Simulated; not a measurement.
Defect migration in RbCl (Fm-3m): Cl vacancy, charge state +1. The step: a nearby Cl atom hops onto the vacant site; the atom moves 4.53 Å along (0.00, 0.48, 0.48) of the unit cell; the moving atom starts with neighbours 2 Rb at 3.30, 2 Rb at 3.37, 2 Rb at 3.41 Å and ends with 2 Rb at 3.29, Rb at 3.36, Rb at 3.37, 2 Rb at 3.42 Å. A PBE band (plane-wave PAW, the Γ point alone, 64 host sites, 95 SCF runs with any check of the saddle's order, static, no finite-size correction) gives a forward barrier of 0.58 eV. The program found a first-order saddle point. The charge state is imposed; whether it is stable for some Fermi level was not computed. Forms of the defect that were not tried may lie lower.

Single points at the band's start and saddle point can refine it. Rough cost of one point, in units of the band's mean SCF on the same machine:

| Level | Cost of one point |
|---|---|
| PBE, a 2×2×2 k-point mesh shifted by half a step | about 9 |
| r2SCAN at 500 eV, the Γ point alone | about 3 |

Task: Which of these move the barrier by more than 0.1 eV, and how far does each move it?

Result: Not one does. PBE, a 2×2×2 k-point mesh shifted by half a step: +0.02 eV; r2SCAN at 500 eV, the Γ point alone: +0.02 eV. Each functional is compared with PBE at the same k-points.

The program is a first-principles code.
